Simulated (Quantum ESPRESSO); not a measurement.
**Quantum ESPRESSO run on a (001) slab of Mo2Rh (cut from a parent of space group no. 69; 6 atoms in the cell): self-consistent single point**

Method of the run: PBEsol, GBRV 1.5 ultrasoft (PBESOL) pseudopotentials (plane waves; Quantum ESPRESSO 7.5).

Input:

```fortran
&CONTROL
  calculation = 'scf'
  prefix = 'mo2rh'
  outdir = './out'
  pseudo_dir = './'
  tprnfor = .true.
  tstress = .true.
/
&SYSTEM
  ibrav = 0
  celldm(1) = 5.1295341391
  nat = 6
  ntyp = 2
  ecutwfc = 40
  ecutrho = 320
  occupations = 'smearing'
  smearing = 'gauss'
  degauss = 0.0073499
/
&ELECTRONS
  conv_thr = 1e-10
  mixing_beta = 0.2
  mixing_mode = 'local-TF'
/
ATOMIC_SPECIES
Mo    95.9500  mo_pbesol_v1.uspp.F.UPF
Rh   102.9055  rh_pbesol_v1.4.uspp.F.UPF
ATOMIC_POSITIONS {crystal}
Mo    0.0000000000    0.0000000000    0.2900050000
Mo    0.0000000000    0.5000000000    0.7099950000
Mo    0.0000000000    0.5000000000    0.5464590000
Mo    0.0000000000    1.0000000000    0.4535410000
Rh    0.0000000000    0.0000000000    0.6282280000
Rh    0.0000000000    0.5000000000    0.3717720000
K_POINTS {automatic}
8 8 1  0 0 0
CELL_PARAMETERS {alat}
   1.0000000000     0.0000000590     0.0000000000
  -1.0511061441     0.9986931682     0.0000000000
   0.0000000000     0.0000000000     8.8922853623
```

Log, with long lists cut:

```
     Message from routine setup:
     using ibrav=0 with symmetry is DISCOURAGED, use correct ibrav instead
     G-vector sticks info
     --------------------
     sticks:   dense  smooth     PW     G-vecs:    dense   smooth      PW
     Sum         669     341    129               115851    40995    9397

     bravais-lattice index     =            0
     lattice parameter (alat)  =       5.1295  a.u.
     unit-cell volume          =    1198.6138 (a.u.)^3
     number of atoms/cell      =            6
     number of atomic types    =            2
     number of electrons       =        86.00
     number of Kohn-Sham states=           52
     kinetic-energy cutoff     =      40.0000  Ry
     charge density cutoff     =     320.0000  Ry
     scf convergence threshold =      1.0E-10
     mixing beta               =       0.2000
     number of iterations used =            8  local-TF  mixing
     Exchange-correlation= SLA  PW   PSX  PSC
                           (   1   4  10   8   0   0   0)

     crystal axes: (cart. coord. in units of alat)
               a(1) = (   1.000000   0.000000   0.000000 )
               a(2) = (  -1.051106   0.998693   0.000000 )
               a(3) = (   0.000000   0.000000   8.892285 )

     reciprocal axes: (cart. coord. in units 2 pi/alat)
               b(1) = (  1.000000  1.052481 -0.000000 )
               b(2) = ( -0.000000  1.001308  0.000000 )
               b(3) = (  0.000000 -0.000000  0.112457 )

     ./mo_pbesol_v1.uspp.F.UPF
     Pseudo is Ultrasoft + core correction, Zval = 14.0
     Using radial grid of  889 points,  6 beta functions with:
     Q(r) pseudized with  6 coefficients,  rinner =    1.000   1.000   1.000
                                                       1.000   1.000

     ./rh_pbesol_v1.4.uspp.F.UPF
     Pseudo is Ultrasoft + core correction, Zval = 15.0
     Using radial grid of  969 points,  7 beta functions with:
     Q(r) pseudized with  8 coefficients,  rinner =    1.200   1.200   1.200
                                                       1.200   1.200

     atomic species   valence    mass     pseudopotential
     Mo               14.00    95.95000     Mo( 1.00)
     Rh               15.00   102.90550     Rh( 1.00)

      4 Sym. Ops., with inversion, found ( 2 have fractional translation)

   Cartesian axes

     site n.     atom                  positions (alat units)
         1        Mo     tau(   1) = (   0.0000000   0.0000000   2.5788072  )
         2        Mo     tau(   2) = (  -0.5255531   0.4993466   6.3134781  )
         3        Mo     tau(   3) = (  -0.5255531   0.4993466   4.8592694  )
         4        Mo     tau(   4) = (  -1.0511061   0.9986932   4.0330160  )
         5        Rh     tau(   5) = (   0.0000000   0.0000000   5.5863826  )
         6        Rh     tau(   6) = (  -0.5255531   0.4993466   3.3059027  )

     number of k points=    34  Gaussian smearing, width (Ry)=  0.0073
                       cart. coord. in units 2pi/alat
        k(    1) = (   0.0000000   0.0000000   0.0000000), wk =   0.0312500
        k(    2) = (  -0.0000000   0.1251636   0.0000000), wk =   0.0625000
        k(    3) = (  -0.0000000   0.2503271   0.0000000), wk =   0.0625000
   [... 31 lines left out ...]

     Dense  grid:   115851 G-vectors     FFT dimensions: (  30,  48, 270)

     Smooth grid:    40995 G-vectors     FFT dimensions: (  24,  30, 192)

     Initial potential from superposition of free atoms

     starting charge      84.9960, renormalised to      86.0000

     negative rho (up, down):  1.058E-01 0.000E+00

     Self-consistent Calculation

     iteration #  1     ecut=    40.00 Ry     beta= 0.20
     Davidson diagonalization with overlap
     ethr =  1.00E-02,  avg # of iterations =  2.0

     negative rho (up, down):  1.057E-01 0.000E+00

     total energy              =    -899.83202653 Ry
     estimated scf accuracy    <       5.22733481 Ry

     iteration #  2     ecut=    40.00 Ry     beta= 0.20
     Davidson diagonalization with overlap
     ethr =  6.08E-03,  avg # of iterations =  1.0

     negative rho (up, down):  1.089E-01 0.000E+00

     total energy              =    -899.32649938 Ry
     estimated scf accuracy    <       3.53154617 Ry

     iteration #  3     ecut=    40.00 Ry     beta= 0.20
     Davidson diagonalization with overlap
     ethr =  4.11E-03,  avg # of iterations =  1.2

     negative rho (up, down):  1.099E-01 0.000E+00

     total energy              =    -899.46537756 Ry
     estimated scf accuracy    <       0.59682890 Ry

   [... 35 blocks of this kind left out ...]

     iteration # 39     ecut=    40.00 Ry     beta= 0.20
     Davidson diagonalization with overlap
     ethr =  1.02E-12,  avg # of iterations =  1.2

     negative rho (up, down):  1.141E-01 0.000E+00

     total energy              =    -899.44481008 Ry
     estimated scf accuracy    <          3.1E-10 Ry

     iteration # 40     ecut=    40.00 Ry     beta= 0.20
     Davidson diagonalization with overlap
     ethr =  3.59E-13,  avg # of iterations =  2.5

     negative rho (up, down):  1.141E-01 0.000E+00

     End of self-consistent calculation

          k = 0.0000 0.0000 0.0000 (  5115 PWs)   bands (ev):

   -52.7432 -52.6535 -52.6409 -52.6409 -38.1705 -38.1705 -37.9742 -37.9742
   -37.9469 -37.9468 -27.0091 -26.8124 -26.8104 -26.5164 -26.3557 -26.2755
   -26.2195 -26.1705 -26.1698 -26.1698 -26.1022 -26.1022   1.2378   1.8506
     2.8152   2.8815   3.2256   3.2603   3.3350   3.6508   4.6707   5.2483
     5.6484   6.0026   6.2044   6.3306   6.5947   6.6648   7.2312   7.3235
     7.6051   7.9241   7.9451   8.0996   8.3277   8.9919   9.2394   9.7801
    10.0948  10.1828  10.5536  10.6598

          k =-0.0000 0.1252 0.0000 (  5104 PWs)   bands (ev):

   -52.7223 -52.6392 -52.6235 -52.6235 -38.1652 -38.1652 -38.0172 -38.0172
   -37.9534 -37.9534 -26.9812 -26.7958 -26.7943 -26.5681 -26.4220 -26.3491
   -26.2939 -26.2939 -26.2901 -26.1836 -26.1177 -26.1177   1.6512   2.2043
     3.1128   3.1514   3.5386   3.5559   3.6534   3.9624   4.9982   5.4575
     5.8164   6.1111   6.1483   6.3271   6.5344   6.6225   7.0110   7.0897
     7.6144   7.6513   7.9096   7.9238   8.3245   8.4706   9.0902   9.3049
     9.4867  10.1886  10.4623  10.7452

   [... 32 blocks of this kind left out ...]

     the Fermi energy is     8.4121 ev

!    total energy              =    -899.44481008 Ry
     estimated scf accuracy    <          1.5E-11 Ry
     smearing contrib. (-TS)   =      -0.00299941 Ry
     internal energy E=F+TS    =    -899.44181067 Ry

     The total energy is F=E-TS. E is the sum of the following terms:
     one-electron contribution =   -6782.68991669 Ry
     hartree contribution      =    3412.67319994 Ry
     xc contribution           =    -136.06604546 Ry
     ewald contribution        =    2606.64095153 Ry

     convergence has been achieved in  40 iterations

     negative rho (up, down):  1.141E-01 0.000E+00

     Forces acting on atoms (cartesian axes, Ry/au):

     atom    1 type  1   force =     0.00000000    0.00000000    0.01803246
     atom    2 type  1   force =     0.00000000    0.00000000   -0.01803246
     atom    3 type  1   force =     0.00000000    0.00000000    0.01228640
     atom    4 type  1   force =     0.00000000    0.00000000   -0.01228640
     atom    5 type  2   force =     0.00000000    0.00000000   -0.00340995
     atom    6 type  2   force =     0.00000000    0.00000000    0.00340995

     Total force =     0.031233     Total SCF correction =     0.000017

     negative rho (up, down):  1.141E-01 0.000E+00
          total   stress  (Ry/bohr**3)                   (kbar)     P=      -71.69
  -0.00057749   0.00001440   0.00000000          -84.95        2.12        0.00
   0.00001440  -0.00057601   0.00000000            2.12      -84.73        0.00
   0.00000000   0.00000000  -0.00030843            0.00        0.00      -45.37

   JOB DONE.
```

The run converged in 40 iterations.

The starting cell comes from a database of computed structures (which also holds hypothetical and non-ambient phases and stackings), without a prior relaxation at this level. The slab is cut from that crystal, and its faces are unrelaxed. Its lattice was rescaled by up to half a per cent. Spin polarisation is off.

Cost on one core of a shared machine: roughly 20 min.
